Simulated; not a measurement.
Gap of wurtzite GaP, (10-10) cell, strained to MgS (GaP held in this type, which need not be the stable form; held in plane at the lattice of MgS), on one geometry relaxed at PBE.

Values marked by level come from r2SCAN (plane waves to 500 eV, PAW); HSE06 (plane waves to 420 eV, PAW). Geometries and values that name no level are of the first. No spin–orbit coupling. Its k-point mesh 8×5×5, Fermi–Dirac width 0.01 eV. HSE06 ran on meshes of its own (5×3×3); its edges and gaps are taken over the mesh and over extra points off it, mostly where PBE has its edges.

```tsv
level	gap (eV)
r2SCAN	(withheld)
HSE06	1.68
```

Problem. What belongs in the gaps?

Solution. 
- r2SCAN, gap (eV): 1.24
